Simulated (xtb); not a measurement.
xtb 6.7.1, GFN2-xTB: Zr(NMe2)2(amdMe)2, 49 atoms. The geometry is a generated start, not checked to be a minimum at this level.

* **run flags**: --grad
* **method**: GFN2-xTB
* **--acc**: 1 (default)
* **--etemp (K)**: 300 (default)
* **basis functions**: 112
* **valence electrons**: 112

Charge 0 and multiplicity 1 are set for this test and not shown to be the ground state.

One run each on 1 thread. Values of broydamp tried: 0.02, 0.05, 0.1, 0.2, 0.4 (default), 0.6, 0.8, 1.

Task: How does the count of SCC iterations change with broydamp, and where is it least?

Result: Fewest SCC iterations, within one of each other: 0.2 with 14, 0.4 (default) with 13, 0.6 with 13, 0.8 with 14. The count rises to 22 at 0.02. All converge to one solution.

```tsv
broydamp	SCC iterations	end
0.02	22	same solution
0.05	21	same solution
0.1	17	same solution
0.2	14	same solution
0.4 (default)	13	same solution
0.6	13	same solution
0.8	14	same solution
1	15	same solution
```
